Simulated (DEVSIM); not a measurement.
Structure: TiN/ZrO2/p-In0.53Ga0.47As capacitor, at 500 K.

| layer (left to right) | material | thickness (nm) | Na (cm⁻³) |
|---|---|---|---|
| 1 | ZrO2 | 2.50 | - |
| 2 | In0.53Ga0.47As | 910 | 3.9e17 |

Metal gate on the left, work function 4.7 eV. Fixed charge at the semiconductor interface -7e10 cm⁻² (in units of +e); interface traps 1.3e10 cm⁻² eV⁻¹, uniform in energy, neutral level at 0.5 of the gap above the valence band.

The device is made up for the run: typed textbook-type constants, with dimensions and the other settings drawn at random. Values at 300 K; Nc and Nv go as T^1.5, mobilities as T to minus their exponent, the gap by Varshni's rule with the affinity fixed.

```tsv
parameter	ZrO2	In0.53Ga0.47As
gap (eV)	5.7	0.74
affinity (eV)	2.6	4.51
permittivity	25	13.9
Nc (cm⁻³)	-	2.1e17
Nv (cm⁻³)	-	7.7e18
Varshni α (eV/K)	-	0.00035
Varshni β (K)	-	190
```

Model (solved in DEVSIM): 1D Poisson equation in equilibrium, Boltzmann statistics, complete ionisation; no quantum confinement or tunnelling. Metal contacts follow the ideal Schottky-Mott rule: no Fermi-level pinning, no interface dipoles.

**Question.** Tabulate band edges, carrier densities and field at -0.1 V on the gate.

**Answer.** Energies count from the Fermi level of the right contact; mesh points crowd at the junctions.

```tsv
x (μm)	Ec (eV)	Ev (eV)	n (cm⁻³)	p (cm⁻³)	field (V/cm)
0.000	2.200	-3.500	< 1e2	< 1e2	77000
0.0007285	2.206	-3.494	< 1e2	< 1e2	77000
0.001458	2.211	-3.489	< 1e2	< 1e2	77000
0.002194	2.217	-3.483	< 1e2	< 1e2	77000
0.003335	0.320	-0.358	2.7e14	4.1e15	120000
0.005009	0.340	-0.337	1.7e14	6.6e15	120000
0.008318	0.376	-0.302	7.3e13	1.5e16	100000
0.01705	0.445	-0.232	1.5e13	7.6e16	60000
0.03022	0.495	-0.182	4.6e12	2.4e17	21000
0.05443	0.514	-0.163	3.0e12	3.8e17	1700
0.09891	0.516	-0.162	2.8e12	3.9e17	14
0.2210	0.516	-0.162	2.8e12	3.9e17	≈ 0
0.4051	0.516	-0.162	2.8e12	3.9e17	≈ 0
0.6295	0.516	-0.162	2.8e12	3.9e17	≈ 0
0.7874	0.516	-0.162	2.8e12	3.9e17	≈ 0
0.8450	0.516	-0.162	2.8e12	3.9e17	≈ 0
0.8775	0.516	-0.162	2.8e12	3.9e17	≈ 0
0.8940	0.516	-0.162	2.8e12	3.9e17	≈ 0
0.9049	0.516	-0.162	2.8e12	3.9e17	≈ 0
0.9089	0.516	-0.162	2.8e12	3.9e17	≈ 0
0.9111	0.516	-0.162	2.8e12	3.9e17	≈ 0
0.9125	0.516	-0.162	2.8e12	3.9e17	≈ 0
```
